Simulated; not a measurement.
Take CaSe in the rock salt structure (space group Fm-3m, No. 225; a = 5.869 Å) as the base. Axes: x, y, z lie along the cube axes.

All numbers come from DFT with PBEsol, PAW potentials and a 420 eV plane-wave cutoff, no SOC.

Base values:

```
Quantity                        Result
-----------------------------  -------
Band gap                       1.88 eV
Shortest interatomic distance  2.934 Å
```

Now apply this change: biaxial strain +0.42 %, plane normal [111], relaxed out of plane (Cartesian); in-plane vectors clamped, the third vector and the atoms free.

Question: What does the calculation give for the hole mass after the change?

Answer: The hole mass is 0.19 mₑ out of plane, 0.69 mₑ in plane (at Γ).

Question: What happens to the band gap?

Answer: The band gap falls by 0.02 eV to 1.86 eV.

Question: What does the calculation give for the shortest interatomic distance after the change?

Answer: The shortest interatomic distance increases by 0.005 Å, from 2.934 Å to 2.939 Å.

Masses are band curvatures over ±0.01 Å⁻¹ around the edge. No phonon test of stability was made.
